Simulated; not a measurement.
Checking a run of the unnamed code on BaGaSiH (P3m1, 4 atoms in the cell). The aim is a self-consistent single point with DFT, PBEsol, plane waves, default PAW files made with PBE.

Cell that was meant: a = 4.3015 Å, b = 4.3015 Å, c = 5.2703 Å, α = 90.00°, β = 90.00°, γ = 120.00°.

Part of the input:

Unnamed-code input:
```yaml
    - { symbol: Ga, position: [0.666667, 0.333333, 0.542300] }
basis:
  ecutwfc: 420.0 eV
  ecutrho_ratio: 2
kpoints:
  mp_grid:
    grid: [7, 7, 5]
```

Log, with long lists cut:

```
   [... lines left out ...]
PAW frozen core: Ga, regenerated for the run's functional, and the local potential with it
Initial density: superposition of atomic densities (neutral atoms: chi_scale 0, normalization atom), corrected by the library's trained network
Initial wavefunctions: pseudopotential atomic-orbital guess
Eigensolver: davidson
Functional: x = pbesol(κ = 0.804, μ = 0.12345679012345678), c = pbesol(β = 0.046)
SCF iter   1: F=—  HF=-10244.825183 eV  |F-HF|=—  |Δ(HF+E_count)|=         —  Δρ=4.69e-3  dr2=2.26e-2  ethr=1.77e-3  ⟨swp⟩=6.7  Hψ=3161  notcnv=0
all-band conjugate gradients solve this SCF's bands
preconditioner: auto → Resta (q_TF=auto, 2.270 Å⁻¹)
SCF iter   2: F=—  HF=-10244.822030 eV  |F-HF|=—  |Δ(HF+E_count)|=   6.62e-3  S|Δr|=   4.89e-3  Δρ=2.28e-3  dr2=5.29e-3  ethr=8.05e-5  ⟨swp⟩=1.6  Hψ=948  notcnv=0
   [... lines left out ...]
SCF iter   7: F=-10244.823112 eV  HF=-10244.823112 eV  |F-HF|=2.66e-9  |Δ(HF+E_count)|=   1.35e-7  S|Δr|=   1.54e-5  Δρ=3.01e-6  dr2=7.45e-9  ethr=3.57e-10  ⟨swp⟩=5.1  Hψ=2800  notcnv=0
Mixer restart at iter 7: flushing history
SCF iter   8: F=—  HF=-10244.834175 eV  |F-HF|=—  |Δ(HF+E_count)|=         —  Δρ=2.02e-5  dr2=4.79e-7  ethr=2.66e-11  ⟨swp⟩=2.0  Hψ=995  notcnv=0
SCF iter   9: F=-10244.834175 eV  HF=-10244.834175 eV  |F-HF|=5.94e-8  |Δ(HF+E_count)|=   8.23e-8  S|Δr|=   9.80e-9  Δρ=6.41e-6  dr2=5.73e-8  ethr=2.66e-11  ⟨swp⟩=2.1  Hψ=2332  notcnv=0
SCF 1 converged in 9 iterations: F = -10244.834175 eV  dr2 = 5.73e-8
Stability not checked (fill_not_monotonic)
Free energy (F): -10244.834175 eV
F+E_penalty+E_count: -10244.834175 eV  (lagrangian_ev)
Internal energy: -10244.834175 eV  (E = F + TS)
E sigma→0 (E₀):  -10244.834175 eV
Fermi energy:    7.999708 eV
Smearing:        width narrowed from 0.2000 eV (input) to 0.1040 eV after iteration 7, whose occupations did not sum to the number of electrons (Fermi level in …
--- Forces (eV/Å), atoms counted from 1 ---
   [... lines left out ...]
  P = ⅓ Tr σ = -2.4493 GPa (-24.493 kbar)
  The stress holds the Pulay correction, which leaves out the density cutoff's part. Without it, at fixed plane waves, as pw.x and ABINIT print it …
settings of this run that can trade accuracy for cost: basis.ecutrho_ratio < 4. Do not mix this run's numbers with those of runs without the same settings …
```

### Question
Can these results be used? Check the input.

### Answer
The results are close to the sound ones and would serve for rough work. The doubtful point is a density cutoff or grid that is too coarse. The charge density holds wave vectors up to twice those of the orbitals (four times the energy cutoff), and augmentation charges need more still. The run converged in 9 iterations without an error; against the sound input the free energy drops by 4.2 meV/atom, the pressure goes from -2.64 to -2.45 GPa, the largest force moves little (0.018 to 0.019 eV/Å) and the gap on the mesh stays at 0.750 eV. The full log also holds (shortened here): “WARN basis.ecutrho_ratio = 2 (ecutrho = 840 eV) is below the records' recommended cutoff”. At a fixed set of plane waves, without the program's Pulay estimate, the pressure is -2.49 GPa against -2.68 GPa.

The sound input it was made from differs as follows (other fixes are possible):
```diff
-  ecutrho_ratio: 2
```

With that input, the run converged in 9 iterations: free energy E − TS (on the zero of these files) -10244.8175 eV; top of the valence band (on the code's own zero) 7.56 eV; gap on the k-point mesh 0.75 eV; pressure -2.64 GPa; largest force (vector length) 0.018 eV/Å (DFT, PBEsol, plane waves, default PAW files made with PBE).

On the sound input: the starting cell comes from a database of published, mostly measured structures (it also holds non-ambient and calculated ones), without a prior relaxation at this level. The unnamed code's pressure includes its estimate of the finite-basis (Pulay) stress.
